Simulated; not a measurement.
A structure of CdI2 on CdI2 (CdI2 octahedral (1T); facing atoms over hollows or bridges) off equilibrium:

```
CELL_PARAMETERS angstrom
      4.24647     0.00000     0.00000
     -2.12323     3.67755     0.00000
      0.00000     0.00000    28.18000
ATOMIC_POSITIONS crystal
  I  0.66667 0.33333 0.31938
  Cd 0.00000 0.00000 0.38041
  I  0.33333 0.66667 0.44145
  I  0.50000 0.16667 0.55855
  Cd 0.16667 0.50000 0.61959
  I  0.83333 0.83333 0.68062
```

Calculation: PBE+D3(BJ) (plane waves to 420 eV, PAW). Spin–orbit coupling is left out. Its k-point mesh 9×9×1, Fermi–Dirac width 0.01 eV. A dipole correction is on.

Q: What forces act on the atoms (eV/Å, in the order given)?

A: 
```
atom      Fx      Fy      Fz
----  ------  ------  ------
I1     0.003   0.003  -0.072
Cd2    0.004   0.016   0.008
I3    -0.002  -0.114  -0.045
I4    -0.012   0.094   0.044
Cd5    0.005  -0.004  -0.006
I6     0.003   0.004   0.072
```
